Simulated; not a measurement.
# PBE against r2SCAN: Sr, Sr → Be

Base system: Sr in the fcc (Cu type) structure (space group Fm-3m, No. 225; a = 6.029 Å).

(Cell as relaxed with PBE.)

Levels (PAW, earlier PAW set): PBE (420 eV, spin-orbit coupling left out); r2SCAN (500 eV, spin-orbit coupling left out).

Each level relaxes its own structure.

```json
[
 {"base": "volume per atom", "PBE": "54.78 Å³", "r2SCAN": "56.75 Å³"},
 {"base": "lattice parameter a", "PBE": "6.029 Å", "r2SCAN": "6.100 Å"},
 {"base": "band gap", "PBE": "zero", "r2SCAN": "zero"}
]
```

Now apply this change: full substitution Sr → Be, then cell and atoms are relaxed.

```tsv
quantity	PBE	r2SCAN
band gap	zero	…
lattice parameter a	3.158 Å	…
```

**Question.** Predict the r2SCAN column.

**Answer.** 
- band gap, r2SCAN: zero
- lattice parameter a, r2SCAN: 3.160 Å

The two agree on the band gap. Neither level is exact; r2SCAN is the comparison here, not a measurement.

Whether these cells are dynamically stable was not tested. As relaxed here, Be is a hypothetical phase, not in the database extracts checked.
